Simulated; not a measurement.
Take AlN in the wurtzite structure (space group P6_3mc, No. 186; a = 3.114 Å, c = 4.984 Å) as the base. Axes: x lies along a and z along c of the hexagonal cell.

One thing is altered: tensile biaxial strain of 4.19 % in the plane normal to [001], as in epitaxy on a mismatched substrate; the out-of-plane cell vector and the atoms relax.

Levels (PAW): PBEsol (420 eV, spin-orbit coupling left out); r2SCAN (500 eV, scalar-relativistic without spin-orbit coupling); HSE06 (420 eV, no spin-orbit coupling); PBEsol+SOC (420 eV, with spin-orbit coupling).

One geometry, relaxed with PBEsol, under each level:

Notes on the quantities. electron mass: principal values; hole mass: principal values.

The valence-band top lists the three highest levels at Γ (Kramers pairs under SOC), from the VBM.

| level | band gap | lowest conduction level above the VBM at special points | valence-band top at Γ | electron mass | hole mass | pressure |
|---|---|---|---|---|---|---|
| PBEsol | 3.27 eV | Γ 3.27 eV; M 4.79 eV; L 4.83 eV; K 4.91 eV | 0.00, -0.70, -0.70 eV | – | – | -10.43 GPa |
| r2SCAN | (withheld) | (withheld) | – | (withheld) | (withheld) | (withheld) |
| HSE06 | 4.65 eV | Γ 4.65 eV; M 6.22 eV; L 6.26 eV | – | – | – | – |
| PBEsol+SOC | 3.27 eV | Γ 3.27 eV; M 4.79 eV; L 4.83 eV; K 4.91 eV | 0.00, -0.70, -0.71 eV | – | – | -10.43 GPa |

### Question
Give the withheld r2SCAN results.

### Answer

- r2SCAN, band gap: 3.94 eV
- r2SCAN, lowest conduction level above the VBM at special points: Γ 3.94 eV; M 5.60 eV; L 5.60 eV; K 5.69 eV
- r2SCAN, electron mass: 0.28, 0.28, 0.30 mₑ
- r2SCAN, hole mass: 0.25, 2.5, 2.5 mₑ
- r2SCAN, pressure: -11.92 GPa

The other levels were not relaxed again; they use the same geometry. HSE06 gaps are upper bounds (no full band path). The spin-orbit shifts are approximate. Masses are band curvatures over ±0.01 Å⁻¹ around the edge. Relaxations can't break the symmetry they start with, and stability was not tested. So far from ambient conditions the real material may have changed phase.
